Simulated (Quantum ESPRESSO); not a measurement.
**Refining one setting for MgTi₄O₈ (R-3m, 13 atoms in the cell)**

```xyz
13
Lattice="3.0109 1.7383 4.7852 -3.0109 1.7383 4.7852 0.0000 -3.4767 4.7852" Properties=species:S:1:pos:R:3 pbc="T T T"
Mg     0.0000     0.0000     0.0000
Ti     1.5054    -0.8692     4.7852
Ti     0.0000     1.7383     4.7852
Ti    -1.5054    -0.8692     4.7852
Ti     0.0000     0.0000     7.1778
O     -1.3986    -0.8075     8.4760
O      1.3986     0.8075     5.8797
O      1.3986    -0.8075     8.4760
O     -1.3986     0.8075     5.8797
O      0.0000     1.6149     8.4760
O      0.0000    -1.6149     5.8797
O      0.0000     0.0000    10.5413
O      0.0000     0.0000     3.8144
```
Moments meant for the start (each program seeds them in its own way; μB, in the order of the atoms Mg Ti Ti Ti Ti O O O O O O O O): 0.0 0.0 0.0 0.0 1.0 0.0 0.0 0.0 0.0 0.0 0.0 0.0 0.0.

Method of the run: LDA (PW92), PseudoDojo standard norm-conserving (LDA) pseudopotentials (plane waves; Quantum ESPRESSO).

The starting cell comes from a database of computed structures (which also holds hypothetical and non-ambient phases and stackings), without a prior relaxation at this level. The starting moments vanished in all runs but the one at a single k-point, which ended with a net moment. In the base run, with a pressure of about -13 GPa the cell is away from its equilibrium volume at this level.

Held fixed: ecutwfc = 85 Ry; occupations = smearing; smearing = cold; degauss = 0.0099958 Ry; nspin = 2; potentials = {Mg: Mg.upf, Ti1: Ti.upf, Ti2: Ti.upf, O: O.upf}; conv_thr = 1e-10 Ry; mixing_beta = 0.5.

ΔF is the free energy per atom less that of the last row (automatic 4 4 4 0 0 0).

The first row is magnetic and the others are not, so the step from the first row to the second is not a k-mesh error within one magnetic state.

```csv
K_POINTS,ΔF (meV/atom),pressure (GPa),largest force (eV/Å),size of the net moment (μB/atom),k-points,plane waves
automatic 1 1 1 0 0 0,182.8,-10.04,1.044,0.15,1,13431
automatic 2 2 2 0 0 0,-2.1,-12.78,0.836,0.00,4,13448
automatic 3 3 3 0 0 0,-1.40,-12.79,0.763,0.00,6,13433
automatic 4 4 4 0 0 0,0.00,-12.74,0.782,0.00,13,13448
```

Energy within 10 meV/atom of the last row: from K_POINTS = automatic 2 2 2 0 0 0 on; the one before it is off by 180 meV/atom.
